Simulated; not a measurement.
## (Ba,Sr)ZrS3: BaSr$_{7}$Zr$_{8}$S$_{24}$

A 40-atom cell of (Ba,Sr)ZrS3 started in the GdFeO3-type perovskite structure, site fractions Ba 0.125, Sr 0.875, short-range order -0.14 in the first shell of the mixed sites (0 is random, a negative value favours unlike neighbours), space group Pm at the end.

All values below come from PBE (plane waves to 420 eV, PAW). Scalar-relativistic, without spin–orbit coupling; PBE gaps are too small against experiment. Its k-point mesh 2×2×2, Fermi–Dirac width 0.01 eV.

The volume per atom comes out as 24.07 Å³ and the S–Sr bonds is 3.154 Å on average, from 2.976 to 3.431 (56). The S–Zr bonds is 2.565 Å on average, from 2.539 to 2.591 (48) and the Sr–Zr distance (neighbouring cations, not a bond) is 4.128 Å on average, from 3.886 to 4.393 (42). The Ba–S bonds comes out as 3.232 Å on average, from 3.074 to 3.430 (8) and the check of the structure type is not passed: over a tenth of the atoms count other neighbours than the ideal type within 1.2 times their shortest bond (scaled by covalent radii), so no mixing enthalpy is given. The PBE gap over the mesh and a search of the zone is 1.20 eV.

```
CELL_PARAMETERS angstrom
     -7.16807     0.00000    -6.81759
      7.16220     0.00000    -6.81142
      0.00000    -9.85857     0.00000
ATOMIC_POSITIONS crystal
  Sr 0.44993 0.52808 0.75000
  Sr 0.94849 0.02831 0.75000
  Ba 0.54235 0.47581 0.25000
  Sr 0.05089 0.97330 0.25000
  Sr 0.02465 0.44855 0.25000
  Sr 0.52817 0.95065 0.25000
  Sr 0.97455 0.54995 0.75000
  Sr 0.47258 0.04877 0.75000
  Zr 0.24847 0.24837 0.99876
  Zr 0.75197 0.75158 0.99847
  Zr 0.24942 0.75082 0.99958
  Zr 0.75047 0.25009 0.99906
  Zr 0.24942 0.75082 0.50042
  Zr 0.75047 0.25009 0.50094
  Zr 0.24847 0.24837 0.50124
  Zr 0.75197 0.75158 0.50153
  S  0.71391 0.69054 0.75000
  S  0.21090 0.18920 0.75000
  S  0.27857 0.29768 0.25000
  S  0.78748 0.80534 0.25000
  S  0.19356 0.70946 0.25000
  S  0.69780 0.20865 0.25000
  S  0.80812 0.28947 0.75000
  S  0.30428 0.78800 0.75000
  S  0.99715 0.19391 0.04732
  S  0.49895 0.70433 0.04116
  S  0.00293 0.80660 0.95029
  S  0.50141 0.30325 0.94980
  S  0.19733 0.49742 0.95134
  S  0.69691 0.99861 0.94838
  S  0.80675 0.50242 0.04615
  S  0.30511 0.00172 0.05022
  S  0.80675 0.50242 0.45385
  S  0.30511 0.00172 0.44978
  S  0.19733 0.49742 0.54866
  S  0.69691 0.99861 0.55162
  S  0.00293 0.80660 0.54971
  S  0.50141 0.30325 0.55020
  S  0.99715 0.19391 0.45268
  S  0.49895 0.70433 0.45884
```
